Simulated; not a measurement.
Starting geometry of a relaxation of a model of amorphous Ta$_{16}$O$_{40}$H$_{2}$, as a machine-learned potential (CHGNet) left it. It is a model cell: composition and starting density were chosen by hand, and all elements were melted together. Formal charges leave 2 electrons over.

```xyz
58
Lattice="9.2958 0.0000 0.0000 0.0000 9.2958 0.0000 0.0000 0.0000 9.2958" Properties=species:S:1:pos:R:3 pbc="T T T"
Ta     6.2440     7.8324     4.6527
Ta     2.6106     6.5756     4.6228
Ta     3.7365     3.3029     3.3336
Ta     3.5190     5.7413     8.1796
Ta     6.0040     4.4751     0.9508
Ta     5.5874     8.7925     7.9263
Ta     8.5611     0.2651     0.4287
Ta     0.7500     7.0428     7.3155
Ta     0.9108     2.8065     1.8307
Ta     3.7411     2.0129     8.6276
Ta     7.7784     1.7092     6.2156
Ta     6.8095     5.1525     6.6325
Ta     0.5694     8.8876     3.8124
Ta     5.5450     0.6069     1.7949
Ta     1.6667     2.1086     5.6910
Ta     8.9855     6.2509     2.4155
O      4.2781     7.4578     4.8294
O      4.9398     1.2598     7.3534
O      0.2089     1.9506     0.2085
O      1.1748     2.8541     3.7306
O      7.3102     5.5652     1.9755
O      7.5354     1.0408     7.9289
O      2.3497     0.5232     4.5107
O      0.0257     0.8185     5.2698
O      4.1300     7.6654     8.0178
O      1.7942     6.3988     8.7982
O      8.9510     7.7862     1.2945
O      1.2061     7.8115     5.5644
O      0.1087     2.9681     6.3602
O      6.5292     7.6828     6.7291
O      8.2559     7.8321     3.8236
O      0.5539     0.7066     2.2539
O      2.3066     1.4908     7.3841
O      4.4629     1.4303     3.1226
O      8.6180     5.9171     6.9912
O      3.0608     5.1237     3.5220
O      6.5729     8.6553     0.2566
O      4.9686     5.3524     6.9266
O      6.9183     4.6626     8.5995
O      4.0780     0.4170     0.4840
O      5.3377     2.6689     0.4969
O      7.3369     1.2363     1.7230
O      5.7656     8.3538     2.8506
O      4.5850     5.6184     0.5615
O      6.8105     3.3587     6.0221
O      1.6383     7.4389     3.0563
O      2.3692     5.8392     6.4233
O      0.3954     5.5999     4.1994
O      2.7709     2.8261     1.5440
O      6.7186     0.4357     5.2021
O      6.6993     5.9880     4.8453
O      5.3995     3.9419     2.8581
O      3.3542     2.9950     5.1930
O      0.0896     8.5753     8.1757
O      3.2284     3.8287     8.3664
O      0.4936     4.6483     1.6009
H      3.1937     0.6675     3.9920
H      0.3052     4.6441     4.4041
```

All values below come from PBE, scalar-relativistic without spin-orbit coupling (plane waves to 420 eV, PAW). Sampling: the zone centre alone; Fermi-Dirac width 0.02 eV; no spin polarisation. The cell is held.

Bonds are counted up to Ta-Ta 3.12 Å, Ta-O 2.70 Å, Ta-H 2.21 Å, O-O 1.58 Å, O-H 1.16 Å, H-H 0.90 Å. Two cations that share two anions don't count as bonded, nor two that share one unless they lie closer than Ta-Ta 3.04 Å.

Q: What does the relaxation do?

A: The energy falls by 14 meV/atom in 22 steps, and the largest force component goes from 0.75 to 0.020 eV/Å. Self-consistency was reached. Stress components of up to 1.9 GPa stay. Mean coordination at one set of cut-offs (metal atoms count anions alone where O, N, F or Cl are present): Ta 5.81 to 5.75, O 2.38 to 2.35, H 1.00 to 1.00. A later run seeded with moments lost them.

Q: Which 12 atoms move most, and how (Å, apart from the cell's own change and a common shift)?

A: 
| atom | dx | dy | dz |
|---|---|---|---|
| H58 | 0.47 | -0.11 | -0.32 |
| O41 | -0.03 | 0.25 | -0.27 |
| O32 | -0.25 | 0.23 | 0.08 |
| O20 | 0.30 | 0.08 | -0.11 |
| O27 | 0.16 | 0.18 | 0.21 |
| O46 | 0.27 | 0.06 | -0.04 |
| O36 | 0.19 | -0.02 | 0.17 |
| O56 | -0.19 | -0.12 | 0.09 |
| O52 | -0.12 | -0.10 | -0.17 |
| Ta13 | -0.06 | -0.13 | -0.15 |
| Ta5 | -0.03 | 0.19 | 0.07 |
| O42 | -0.12 | 0.12 | -0.11 |
